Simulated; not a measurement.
RbCl in the rock salt structure: three-phonon plus isotope scattering at 300 K, which omits the four-phonon, boundary and defect scattering of a real crystal, from the program (plane waves, PAW) with several functionals, beside measured values. Phonon and k meshes: LDA 6×6×6 / 6×6×6; PBEsol 6×6×6 / 6×6×6; PBE 6×6×6 / 6×6×6. Unless called populations, κ holds the coherence term between modes besides the Boltzmann populations. Scattering mesh 13×13×13. Misses against the measured value stand in brackets.

```
quantity                                         LDA        PBEsol           PBE  measured
--------------------------------------  ------------  ------------  ------------  --------
lattice thermal conductivity (W/(m K))  4.26 (+52 %)  2.40 (-14 %)  1.83 (-35 %)      2.80
```

Static volumes: LDA 32.42, PBEsol 35.02, PBE 37.58 Å³/atom. The lattice thermal conductivity falls with the volume in this order; PBEsol lies closest to the measured value, and PBE is low by 35 %.

These misses hold whatever the vibrational approximation and the meshes add; that part was not separated from the functional's.

Measured values: Cormac Toher, Corey Oses, Jose J. Plata et al., Physical Review Materials (2017), arXiv:1611.05714.

The PAW data sets were generated under PBE and serve the other functionals too.

The program is a code for electronic structure.
